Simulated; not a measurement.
## C on the 1x1 (100) surface of rock-salt TiN (cut with top plane N + Ti), one in a 3x3 cell, started at the site 'hollow N-N-Ti-Ti'

Host crystal: rock-salt TiN, a metal or without a clear band gap (PBE).

The numbers are results of PBE (plane waves to 420 eV, PAW), not measurements.

Model: 73-atom slab, 6.5 Å thick at the start under the adsorbate (thin: gaps and levels are the slab's own), 4x4x1 mesh, Fermi-Dirac 0.1 eV, dipole correction, 36 atoms held, the rest relaxed; held to the start's symmetry, so lower structures may exist; no spin, no spin-orbit, no U, no dispersion correction. At the end it is bonded to 2 N + 2 Ti. In PBE this state lies 1.37 eV over the lowest of the starts that converged ('top N', where the adsorbate paired with a surface N atom).

The energy of the end state, in which the adsorbate stays in the hollow between two surface N atoms (1.64 Å from each), against an atom of graphite comes out as 3.63 eV and the work function of the top face is 3.35 eV. The change of the work function is 0.53 eV, the change of the step from the bottom to the top vacuum level, against the clean slab is 0.51 eV and the energy released by relaxation is 1.69 eV. The height of the binding atom over the mean of the host atoms within 0.3 Å of the top one is 1.054 Å and the largest move of a host atom is 0.22 Å. The cost comes out as around 110 core-minutes (rough).

A negative adsorption energy means that the adsorbate is more stable on the surface than in its reference.
